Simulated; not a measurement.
# Response to strain in KNbO3

Consider KNbO3 in the cubic perovskite structure (space group Pm-3m, No. 221; a = 3.9865 Å). Axes: x, y, z lie along the cube axes.

Strains are applied to the cell and any free atomic positions relax.

The values are results of PBEsol/PAW, no spin-orbit coupling, not measurements.

Notes on the quantities. pressure: mean of the normal stresses, compression positive; energy relative to the base: free energy F.

```csv
change,band gap,smallest direct gap,pressure,volume per atom,energy relative to the base
base,1.53 eV,2.18 eV,0.00 GPa,12.67 Å³,0 meV/atom
uniaxial strain ε_xx = −1.06 %,1.53 eV,2.18 eV,2.11 GPa,12.54 Å³,+2.0 meV/atom
uniaxial strain ε_yy = −5.80 %,1.55 eV,2.15 eV,14.49 GPa,11.94 Å³,+69 meV/atom
uniaxial strain ε_zz = −0.75 %,1.53 eV,2.18 eV,1.47 GPa,12.58 Å³,+1.0 meV/atom
```

Stability against distortions was not tested. Many cubic perovskites are stable only at high temperature; tilts and polar distortions were not tested. This is not the structure that KNbO3 has at room temperature and ambient pressure.
